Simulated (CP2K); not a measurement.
Worked example: self-consistent single point of KLaZr₂O₆ (Fm-3m, 10 atoms in the cell) in CP2K.

Computed with CP2K with PW91, GPW, DZVP-MOLOPT-SR-GTH basis, GTH-PBE potentials (GTH_POTENTIALS).

```
KLaZr2O6
1.0
    5.92296     0.00000     0.00000
    2.96148     5.12943     0.00000
    2.96148     1.70981     4.83608
K La Zr O
1 1 2 6
Direct
  0.50000   0.50000   0.50000
  0.00000   0.00000   0.00000
  0.25000   0.25000   0.25000
  0.75000   0.75000   0.75000
  0.50000   0.50000   0.00000
  0.00000   0.00000   0.50000
  0.00000   0.50000   0.50000
  0.50000   0.00000   0.00000
  0.50000   0.00000   0.50000
  0.00000   0.50000   0.00000
```

Reference input (self-consistent single point, DFT PBEsol, GPW, DZVP-MOLOPT-SR-GTH basis, GTH-PBE potentials (GTH_POTENTIALS)): CUTOFF = 500 Ry; REL_CUTOFF = 40 Ry; SMEAR/METHOD = FERMI_DIRAC; ELECTRONIC_TEMPERATURE = 580.23 K; KPOINTS/SCHEME = MONKHORST-PACK 3 3 3; XC_FUNCTIONAL = PBE:PBESOL; K/BASIS_SET = DZVP-MOLOPT-SR-GTH-q9; K/POTENTIAL = GTH-PBE-q9; La/BASIS_SET = DZVP-MOLOPT-SR-GTH-q11; La/POTENTIAL = GTH-PBE-q11; Zr/BASIS_SET = DZVP-MOLOPT-SR-GTH-q12; Zr/POTENTIAL = GTH-PBE-q12. This run's input differs from it in these lines:

```diff
@@ -44,5 +44,6 @@
       &XC_FUNCTIONAL
-        &PBE
-          PARAMETRIZATION PBESOL
-        &END PBE
+        &GGA_X_PW91
+        &END GGA_X_PW91
+        &GGA_C_PW91
+        &END GGA_C_PW91
       &END XC_FUNCTIONAL
```

The program printed (abridged):

```
 SCF WAVEFUNCTION OPTIMIZATION

  Step     Update method      Time    Convergence         Total energy    Change
     1 NoMix/Diag. 0.40E+00      -     2.13796282      -251.8611706082 -2.52E+02
     2 Broy./Diag. 0.40E+00      -     0.48094188      -243.8507440063  8.01E+00
     3 Broy./Diag. 0.40E+00      -     0.08286478      -254.0888420319 -1.02E+01
     4 Broy./Diag. 0.40E+00      -     0.03551387      -251.2814195097  2.81E+00
     5 Broy./Diag. 0.40E+00      -     0.02009400      -251.5614762013 -2.80E-01
     6 Broy./Diag. 0.40E+00      -     0.00372457      -251.2321054111  3.29E-01
   [... 30 lines left out ...]
    37 Broy./Diag. 0.40E+00      -     0.00000043      -251.3055673305 -6.27E-10
    38 Broy./Diag. 0.40E+00      -     0.00000018      -251.3055673299  6.20E-10
    39 Broy./Diag. 0.40E+00      -     0.00000018      -251.3055673301 -1.34E-10
    40 Broy./Diag. 0.40E+00      -     0.00000009      -251.3055673312 -1.18E-09
  *** SCF run converged in    40 steps ***

  Overlap energy of the core charge distribution:               0.00000000001763
  Self energy of the core charge distribution:               -542.94040111979473
  Core Hamiltonian energy:                                    135.41324620000208
  Hartree energy:                                             198.35182917084239
  Exchange-correlation energy:                                -42.13024158230865
  Electronic entropic energy:                                  -0.00000000000011
  Fermi energy:                                                 0.29838814901794

  Total energy:                                              -251.30556733124143
  Total energy (extrapolated to T->0):                       -251.30556733124138

                     Mulliken Population Analysis

   [... lines left out ...]

 STRESS| Analytical stress tensor [bar]
 STRESS|                        x                   y                   z
 STRESS|      x       -3.24806592653E+04   5.68095961293E+01   4.01235697758E+01
 STRESS|      y        5.68095961293E+01  -3.25465433806E+04   2.33991277871E+01
 STRESS|      z        4.01235697758E+01   2.33991277871E+01  -3.25626112931E+04
 STRESS| 1/3 Trace                                            -3.25299379797E+04
```

The run converged in 40 iterations. Against the reference run the pressure goes from -6.89 to -3.25 GPa and the gap on the mesh goes from 2.589 to 2.654 eV. The largest force goes from 0.000 to 0.014 eV/Å, but symmetry makes the force on every atom zero here, so this is numerical noise and not a pull towards another structure.

The starting cell comes from a database of computed structures (which also holds hypothetical and non-ambient phases and stackings), without a prior relaxation at this level. Values carry the incompleteness of an atom-centred basis. The potentials were made for another functional than the one used. With a pressure of about -3 GPa the cell is away from its equilibrium volume at this level.

Cost on one core of a shared machine: roughly 8 min.
